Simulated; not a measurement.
Consider the following.

```
CELL_PARAMETERS angstrom
      3.98219     0.00000     0.00000
      0.00000     3.98219     0.00000
      0.00000     0.00000     3.98219
ATOMIC_POSITIONS crystal
  Pb 0.00000 0.00000 0.00000
  Ti 0.50000 0.50000 0.50000
  O  0.00000 0.50000 0.50000
  O  0.50000 0.50000 0.00000
  O  0.50000 0.00000 0.50000
```

No spin polarisation.

All numbers come from DFT with PBE, PAW potentials and a 420 eV plane-wave cutoff, scalar-relativistic without spin-orbit coupling. Settings: 8×8×8 k-points, 0.05 eV Fermi–Dirac smearing.

### Question
Predict the band gap.

### Answer
1.67 eV.

### Question
What is the computed gap character?

### Answer
Indirect, X → Γ.

With Pb present, leaving out spin-orbit coupling can shift gaps and masses markedly. Each relaxation kept the symmetry of its starting cell; stability was not tested. No spin polarisation for TiPbO3.
